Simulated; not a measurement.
## The (111) surface of rutile TiO2 in its 1x1 cell (cut with top plane Ti, bottom plane Ti), relaxed from an ideal cut (the real face may reconstruct), outermost plane spacing 0.86 Å in the ideal cut (one of several cuts of this face), with 1 Ti a cell over the bulk's ratio, from a spin-polarised start

These are PBE (plane waves to 420 eV, PAW) values and carry that method's errors.

Set-up: 31 atoms, O20Ti11, 11.0 Å thick at the start; mesh 5x5x1; 0.025 eV smearing; dipole correction on; all atoms relaxed; symmetry of the start imposed; spin-polarised from one start with parallel moments (other orders not tried), ending with about 4.0 μB a cell, a value that depends on the mesh; orders that need a larger cell were not tried, no spin-orbit, no U. The slab shows no gap over 0.04 eV on its mesh.

```json
{
 "work_function_of_the_top_face": "3.11 eV",
 "ionisation potential (bulk valence edge below the top vacuum level)": "5.60 eV",
 "energy_released_by_relaxation": "4.16 eV",
 "cost": "around 70 core-minutes (rough)"
}
```
